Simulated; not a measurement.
**Ba on the Hf site + O vacancy (monoclinic HfO2 host)**

The numbers are results of PBE, PAW (plane waves to 420 eV), not measurements. A supercell of 96 sites (2×2×2 repeats of a cell of 12 atoms) was used; the energies come from a 2×2×2 shifted sampling of its zone. Sites at the start: the Hf site; O(1) 2.15 Å away. Charged cells carry a point-charge image correction with potential alignment at far atoms. Dielectric constants: PBE linear response of the host. Host gap at this level: 4.04 eV. These values are not converged in cell size to better than tenths of an eV. The semilocal functional narrows the gap, so deep levels can fall outside it. Spin–orbit coupling is left out, which matters for these heavy elements. Each state is the lowest found from its start.

Formation energies E_f are given with the Fermi level at the valence-band maximum. Chemical conditions: O-rich (Δμ(Hf) = -10.38 eV, Δμ(O) = 0.00 eV, Δμ(Ba) = -5.65 eV, bounded by BaO2 (I4/mmm); only phases computed here count, gases as isolated molecules at 0 K). Reference phases: Ba: bcc Ba, Hf: hcp Hf, O: O2 molecule in a box.

The name describes the start; the neighbours show where the atoms ended.

Charges with a result: +2, +1, 0. Others weren't obtained, and one of them could lie lower, also by skipping a charge.

| charge | moment (μB) | point group | largest move off a lattice site (Å) | neighbours of the last Ba atom of the defect at the end (Å) | image correction with alignment (eV) | E_f, O-rich (eV) |
|---|---|---|---|---|---|---|
| +2† | not spin-polarised | – | 0.60 | O 2.30, O 2.33, O 2.40, O 2.54, O 2.58, O 2.59, O 3.26 | 0.05 | – |
| +1† | 1.0 | – | 0.79 | O 2.36, O 2.40, O 2.42, O 2.52, O 2.61, O 2.68 | -0.03 | – |
| 0 | not spin-polarised | C1 | 0.52 | O 2.34, O 2.36, O 2.41, O 2.52, O 2.54, O 2.61 | 0.00 | 4.02 |

† Not settled in this cell, so no level is given: charge +2: carriers not clearly localised, level within 0.1 eV of a band edge or past it; charge +1: level within 0.1 eV of a band edge or past it.

Point groups are those of the whole cell at tolerances of 0.03 and 0.1 Å ("near" where only the looser one holds); none is given for unsettled states.

Flagged in the runs: a doubtful potential alignment, a host whose relaxation on this sampling wasn't shown to rest, a strain field that reaches the edge of the cell.

All states together cost around 14 core-hours (rough).
